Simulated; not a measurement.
**Effect of Nb → Zr on KNbO3**

The reference is KNbO$_{3}$ (space group P4mm, No. 99; a = 3.970 Å, c = 4.066 Å).

It is then changed as follows: every Nb is replaced by Zr; the structure is relaxed again.

The values are results of DFT with PBEsol, PAW potentials and a 420 eV plane-wave cutoff, no SOC, not measurements. Settings: 11×11×11 k-points, 0.05 eV Fermi–Dirac smearing, for the changed cell.

The volume per atom grows by 1.68 Å³ (12.81 Å³ → 14.49 Å³) and the space group goes from P4mm (No. 99) to Pm-3m (No. 221). The band gap goes from 1.57 eV to zero.

Final structure:

```xyz
5
Lattice="4.1691 0.0000 0.0000 0.0000 4.1691 0.0000 0.0000 0.0000 4.1691" Properties=species:S:1:pos:R:3 pbc="T T T"
Zr     2.0845     2.0845     2.0845
K      0.0000     0.0000     0.0000
O      2.0845     2.0845     0.0000
O      2.0845     0.0000     2.0845
O      0.0000     2.0845     2.0845
```

No phonon test of stability was made. For KZrO3 in this form, whether it has been made was not checked. All final runs are without spin polarisation. An odd electron count without spin: KZrO3. This is not the structure that KNbO3 has at room temperature and ambient pressure.
